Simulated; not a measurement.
Take ZrO2 in the fluorite structure (space group Fm-3m, No. 225; a = 5.089 Å) as the base. Axes: x, y, z lie along the cube axes.

Calculations: r2SCAN (PAW; 500 eV plane waves; no spin-orbit coupling), earlier PAW set.

Base values:

| Quantity | Result |
|---|---|
| Band gap | 3.89 eV |

Modification: biaxial strain +4.59 %, plane normal [110], relaxed out of plane (Cartesian); in-plane vectors clamped, the third vector and the atoms free.

Task: How does this affect the band gap, out-of-plane strain and in-plane stress?

Result: The band gap shrinks by 0.544 eV to 3.34 eV; the out-of-plane strain amounts to -3.75 %; the mean in-plane stress (compression positive) amounts to -16.7 GPa.

A biaxial case was relaxed in a doubled cell and then solved in the primitive one. Whether these cells are dynamically stable was not tested. This is not the structure that ZrO2 has at room temperature and ambient pressure.
